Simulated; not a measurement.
Structures of equal composition on the (100) surface of rock-salt TiN: a layer of Mo, one atom over each N; a layer of Mo, one atom over each Ti. The slabs share one bottom face, and each structure is named by its start. These are constructed structures in small cells; real faces may alloy, dewet or reconstruct in larger ones, and not all known structures of the face are among them. Slabs of about 13 Å, Fermi-Dirac smearing of 0.1 eV. Bottom of the slabs: a bare face, its two planes held. Relaxed from the named starts with such symmetry as they have, on meshes of like density; energies extrapolated to zero smearing; spin only where a row says so; no spin-orbit coupling, no U. Brackets mark spin-polarised runs, whose order is one that fits the cell.

Method: PBE (plane waves to 420 eV, PAW).

Problem. Order them by energy per 1x1 cell (lowest first) at the level PBE.

Solution. a layer of Mo, one atom over each N (0.000 eV), a layer of Mo, one atom over each Ti (2.018 eV)
